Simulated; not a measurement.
# Nb: element substitutions

The reference is Nb in the bcc (W type) structure (space group Im-3m, No. 229; a = 3.271 Å).

Each row replaces one element on all its sites; cell and atoms are relaxed.

Levels (PAW): PBEsol (420 eV, no spin-orbit coupling); r2SCAN (500 eV, without spin-orbit coupling).

Pressures by level, all at the geometries relaxed with PBEsol:

| case | PBEsol | r2SCAN |
|---|---|---|
| base | 0.0 GPa | 5.3 GPa |
| Nb → Hf | 0.0 GPa | 4.5 GPa |
| Nb → Sc | 0.0 GPa | 3.0 GPa |

Single points use the geometry relaxed with PBEsol. Their cutoffs differ, which shifts pressures a little. No phonon test of stability was made. Bcc Sc is the element's high-temperature phase; at room temperature and ambient pressure Sc is hcp. The final runs are not spin-polarised. Sc has a high density of states at the Fermi level and may be magnetic at this level. This is not the structure that Hf has at room temperature and ambient pressure.
